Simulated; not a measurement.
For MgO2H2 (P-3m1, No. 164), PBE (PAW) gives:

```
Property               Value
-------------------  -------
lattice parameter a  3.191 Å
c axis length        4.832 Å
```

Q: What does Hartree–Fock (PAW) give for the same quantities?

A: 
- lattice constant a: 3.143 Å (decreases by 1.5 %)
- lattice parameter c: 5.302 Å (grows by 9.7 %)

Changes are worked out from the printed values.

Unless a cell is named, each level is at its own relaxed cell (PBE 8.52, Hartree–Fock 9.07 Å³/atom).

The program's density-functional and Hartree–Fock values are scalar-relativistic unless marked +SOC, with PAW data made under PBE.
